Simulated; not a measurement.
A self-consistent single point of a defect of Tl (1 atoms in the cell) with the unnamed code.

Method of the run: LDA (PW92), default PAW files made with PBE (plane waves; the unnamed code).

The change in words: 2 x 1 x 1 supercell, one Tl atom taken out, nothing relaxed; kpoints.mp_grid.grid: 12 12 12 → 6 12 12. Reference geometry:
```
CELL_PARAMETERS angstrom
     -1.94622     1.94622     1.94622
      1.94622    -1.94622     1.94622
      1.94622     1.94622    -1.94622
ATOMIC_POSITIONS crystal
  Tl 0.00000 0.00000 0.00000
```

Reference input (self-consistent single point, DFT, LDA (PW92), plane waves, default PAW files made with PBE): basis.ecutwfc = 30.9 Ry; kpoints.mp_grid.grid = 12 12 12; hamiltonian.xc = lda; hamiltonian.pseudopotentials = {kind: paw} (the program's default PAW files); scf.occupations.method = gaussian; scf.occupations.width = 0.0073 Ry. This run's input differs from it in these lines:

Unnamed-code input:
```diff
@@ -2,3 +2,3 @@
   lattice:
-    - [-1.946215, 1.946215, 1.946215]
+    - [-3.892430, 3.892430, 3.892430]
     - [1.946215, -1.946215, 1.946215]
@@ -6,3 +6,3 @@
   atoms:
-    - { symbol: Tl, position_ang: [0.000000, 0.000000, 0.000000] }
+    - { symbol: Tl, position_ang: [-1.946215, 1.946215, 1.946215] }
 basis:
@@ -10,3 +10,3 @@
 kpoints:
-  mp_grid: { grid: [12, 12, 12] }
+  mp_grid: { grid: [6, 12, 12] }
 hamiltonian:
```

Output (repeated stretches shortened):

```
SCF iter   1: F=—  HF=-11145.927525 eV  |F-HF|=—  |Δ(HF+E_count)|=         —  Δρ=3.57e-3  dr2=9.56e-3  ethr=1.77e-3  ⟨swp⟩=5.9  Hψ=10349  notcnv=0
all-band conjugate gradients solve this SCF's bands
preconditioner: auto → LDOS
SCF iter   2: F=—  HF=-11145.925510 eV  |F-HF|=—  |Δ(HF+E_count)|=   2.01e-3  Δρ=2.26e-3  dr2=2.75e-3  ethr=7.36e-5  ⟨swp⟩=2.0  Hψ=3864  notcnv=0
SCF iter   3: F=—  HF=-11145.924539 eV  |F-HF|=—  |Δ(HF+E_count)|=   9.71e-4  Δρ=5.92e-4  dr2=4.28e-4  ethr=2.11e-5  ⟨swp⟩=2.0  Hψ=2577  notcnv=0
SCF iter   4: F=—  HF=-11145.924437 eV  |F-HF|=—  |Δ(HF+E_count)|=   1.02e-4  Δρ=1.25e-4  dr2=2.86e-5  ethr=3.29e-6  ⟨swp⟩=2.5  Hψ=2666  notcnv=0
SCF iter   5: F=—  HF=-11145.924432 eV  |F-HF|=—  |Δ(HF+E_count)|=   5.48e-6  Δρ=2.29e-5  dr2=7.42e-7  ethr=2.20e-7  ⟨swp⟩=1.4  Hψ=1723  notcnv=0
SCF iter   6: F=-11145.924432 eV  HF=-11145.924432 eV  |F-HF|=4.52e-9  |Δ(HF+E_count)|=   7.43e-8  Δρ=2.94e-6  dr2=1.18e-8  ethr=7.69e-10  ⟨swp⟩=6.8  Hψ=8324  notcnv=0
SCF 1 converged in 6 iterations: F = -11145.924432 eV  dr2 = 1.18e-8
Free energy (F): -11145.924432 eV
Internal energy: -11145.918884 eV  (E = F + TS)
E sigma→0 (E₀):  -11145.921658 eV
Entropy (-TS):   -0.005548 eV (-5.548 meV/atom)
Fermi energy:    3.052381 eV
--- Forces (eV/Å), atoms counted from 1 ---
  atom   1  Tl     0.00000000     0.00000000     0.00000000
--- Stress (GPa, compression-positive) ---
       -3.634693      -0.000000       0.000000
       -0.000000      -2.425666       1.345200
        0.000000       1.345200      -2.425666
  P = ⅓ Tr σ = -2.8287 GPa (-28.287 kbar)
  The stress holds the Pulay correction. Without it, at fixed plane waves, as pw.x and ABINIT print it: P = -2.8444 GPa
```

The run converged in 6 iterations. Against the reference run (bcc Tl) the free energy rises by 640 meV/atom. Half of the lattice sites are empty in this small cell, so the rise is not the formation energy of an isolated vacancy.

The starting cell comes from a database of computed structures (which also holds hypothetical and non-ambient phases and stackings), without a prior relaxation at this level. Its lattice was rescaled by up to half a per cent. Spin-orbit coupling is off.
